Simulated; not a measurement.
## Habitual settings against a tight run: K2CuF4 (I4/mmm, 7 atoms in the cell)

Self-consistent single point.

```yaml
crystal:
  lattice:
    - [-2.08822, 2.08822, 6.47668]
    - [2.08822, -2.08822, 6.47668]
    - [2.08822, 2.08822, -6.47668]
  atoms:
    - { symbol: K, position: [0.35792, 0.35792, 0.00000] }
    - { symbol: K, position: [0.64208, 0.64208, 0.00000] }
    - { symbol: Cu, position: [0.00000, 0.00000, 0.00000], spin: 1.0 }
    - { symbol: F, position: [0.15268, 0.15268, 0.00000] }
    - { symbol: F, position: [0.84732, 0.84732, 0.00000] }
    - { symbol: F, position: [0.00000, 0.50000, 0.50000] }
    - { symbol: F, position: [0.50000, 0.00000, 0.50000] }
```
(The spins are starting values, not results.)

Level of theory: PBEsol, default PAW files made with PBE (plane waves).

Base settings: basis.ecutwfc = 420 eV; kpoints.mp_grid.grid = 7 7 7; hamiltonian.xc = pbesol; hamiltonian.pseudopotentials = {kind: paw} (the program's default PAW files); magnetization.spin_polarized = true; scf.occupations.method = cold; scf.occupations.width = 0.05 eV.

Tight run (finer mesh or higher cutoff; not a proven limit): basis.ecutwfc: 420 eV → 590 eV; kpoints.mp_grid.grid: 7 7 7 → 10 10 10; scf.convergence.dr2_threshold: default (1e-07 eV) → 1e-09 eV. It gave Fermi level (on the code's own zero) 4.50 eV; pressure -3.26 GPa; largest force (vector length) 0.231 eV/Å; size of the cell's spin moment 1.00 μB.

Quick runs, as changes from the base:
- A: the base itself
- B: kpoints.mp_grid.grid: 7 7 7 → 4 4 4; scf.occupations.method: cold → gaussian; scf.occupations.width: 0.05 eV → 0.136 eV
- C: basis.ecutwfc: 420 eV → 295 eV; kpoints.mp_grid.grid: 7 7 7 → 4 4 4; kpoints.mp_grid.shift: default → 0.5 0.5 0.5
- D: basis.ecutwfc: 420 eV → 250 eV; kpoints.mp_grid.grid: 7 7 7 → 3 3 3; hamiltonian.xc: pbesol → lda [LDA (PW92)]

Energies are extrapolated to zero smearing width, which holds to low order in the width alone.

Dashes: energy of D, another energy zero.

† marks runs with another functional, U, potentials or spin treatment: their distance from the tight run is not a convergence error alone.

The count of work is k-points × plane waves × bands × iterations; it is no time. 

Pressures in the table are the program's without its Pulay estimate, at a fixed set of plane waves; the tight run's value above holds the estimate.

The starting cell comes from a database of computed structures (which also holds hypothetical and non-ambient phases and stackings), without a prior relaxation at this level. Its lattice was rescaled by a random factor within 2.5 % of one. With one magnetic atom in the cell only a parallel order is possible. In the base run, with a pressure of about -3 GPa the cell is away from its equilibrium volume at this level.

```csv
run,energy less tight (meV/atom),pressure less tight (GPa),largest miss in a force vector (eV/Å),count of work / tight
A,4.9,-0.46,0.037,0.23
B,10.1,-0.40,0.048,0.079
C,510.9,-32.48,0.114,0.042
D†,–,-108.04,0.679,0.016
```

Among the runs at the tight run's level, the energy misses run from 4.9 to 510.9 meV/atom.

Left out of this page: 2 runs of the series outside the window shown, repeating another row's setting, or not comparable.

Keys are those of the program.
